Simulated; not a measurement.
Worked example: self-consistent single point of Lu (P-3m1, 2 atoms in the cell) in the unnamed code.

Method of the run: PBE (plane waves, PAW; the unnamed code).

The change in words: lattice scaled by 0.98; kpoints.mp_grid.grid: 11 11 6 → 17 17 10; scf.occupations.width: 0.0073 Ry → 0.0037 Ry. Reference geometry:
```yaml
crystal:
  lattice:
    - [1.74125, -3.01593, 0.00000]
    - [1.74125, 3.01593, 0.00000]
    - [0.00000, 0.00000, 5.52225]
  atoms:
    - { symbol: Lu, position: [0.33333, 0.66667, 0.25905] }
    - { symbol: Lu, position: [0.66667, 0.33333, 0.75000] }
```

Reference input (self-consistent single point, DFT, PBE, plane waves, default PAW files): basis.ecutwfc = 30.9 Ry; kpoints.mp_grid.grid = 11 11 6; hamiltonian.xc = pbe; hamiltonian.pseudopotentials = {kind: paw} (the program's default PAW files); scf.occupations.method = gaussian; scf.occupations.width = 0.0073 Ry. This run's input differs from it in these lines:

Unnamed-code input:
```diff
@@ -3,5 +3,5 @@
   lattice:
-    - [1.741250, -3.015933, 0.000000]
-    - [1.741250, 3.015933, 0.000000]
-    - [0.000000, 0.000000, 5.522250]
+    - [1.706425, -2.955614, 0.000000]
+    - [1.706425, 2.955614, 0.000000]
+    - [0.000000, 0.000000, 5.411805]
   atoms:
@@ -12,3 +12,3 @@
 kpoints:
-  mp_grid: { grid: [11, 11, 6] }
+  mp_grid: { grid: [17, 17, 10] }
 hamiltonian:
@@ -17,3 +17,3 @@
 scf:
-  occupations: { method: gaussian, width: 0.0073 Ry }
+  occupations: { method: gaussian, width: 0.0037 Ry }
 output:
```

Log, with long lists cut:

```
SCF iter   1: F=—  HF=-29464.816917 eV  |F-HF|=—  |Δ(HF+E_count)|=         —  Δρ=2.50e-3  dr2=3.17e-3  ethr=1.77e-3  ⟨swp⟩=5.3  Hψ=39581  notcnv=0
all-band conjugate gradients solve this SCF's bands
preconditioner: auto → Kerker (q_TF=auto, 2.689 Å⁻¹)
SCF iter   2: F=—  HF=-29464.809920 eV  |F-HF|=—  |Δ(HF+E_count)|=   7.00e-3  Δρ=2.06e-3  dr2=2.34e-3  ethr=6.35e-6  ⟨swp⟩=3.1  Hψ=25378  notcnv=0  defer=262
   [... lines left out ...]
SCF iter   6: F=—  HF=-29464.808330 eV  |F-HF|=—  |Δ(HF+E_count)|=   2.73e-6  Δρ=2.58e-5  dr2=1.92e-7  ethr=9.02e-9  ⟨swp⟩=3.5  Hψ=22690  notcnv=0  defer=262
SCF iter   7: F=—  HF=-29464.808330 eV  |F-HF|=—  |Δ(HF+E_count)|=   7.62e-8  Δρ=7.93e-6  dr2=2.02e-8  ethr=2.00e-10  ⟨swp⟩=12.5  Hψ=61368  notcnv=0
SCF iter   8: F=—  HF=-29464.808330 eV  |F-HF|=—  |Δ(HF+E_count)|=   1.46e-7  Δρ=2.41e-6  dr2=2.04e-9  ethr=4.04e-11  ⟨swp⟩=6.4  Hψ=45325  notcnv=0
SCF iter   9: F=-29464.808330 eV  HF=-29464.808330 eV  |F-HF|=3.05e-8  |Δ(HF+E_count)|=   6.16e-8  Δρ=1.45e-6  dr2=5.03e-10  ethr=4.09e-12  ⟨swp⟩=6.2  Hψ=43805  notcnv=0
SCF 1 converged in 9 iterations: F = -29464.808330 eV  dr2 = 5.03e-10
Free energy (F): -29464.808330 eV
Internal energy: -29464.804666 eV  (E = F + TS)
E sigma→0 (E₀):  -29464.806498 eV
Entropy (-TS):   -0.003664 eV (-1.832 meV/atom)
Fermi energy:    14.751091 eV
--- Forces (eV/Å), atoms counted from 1 ---
  atom   1  Lu    -0.00000000     0.00000000    -0.25750155
  atom   2  Lu     0.00000000    -0.00000000     0.25750155
--- Stress (GPa, compression-positive) ---
        3.838419       0.000000       0.000000
       -0.000000       3.838419      -0.000000
        0.000000      -0.000000       2.349911
  P = ⅓ Tr σ = 3.3422 GPa (33.422 kbar)
  The stress holds the Pulay correction. Without it, at fixed plane waves, as pw.x and ABINIT print it: P = 3.2970 GPa
```

The run converged in 9 iterations. Against the reference run the free energy rises by 21.9 meV/atom, the pressure goes from 0.14 to 3.34 GPa and the largest force goes from 0.220 to 0.258 eV/Å.

The starting cell has typed, rounded lattice constants, without a prior relaxation at this level. Its lattice was rescaled by up to half a per cent. One atom was moved a little off its site on purpose. For this run, on top of that: lattice scaled by 0.98. With a pressure of about 3 GPa the cell is away from its equilibrium volume at this level. The unnamed code's pressure includes its estimate of the finite-basis (Pulay) stress.
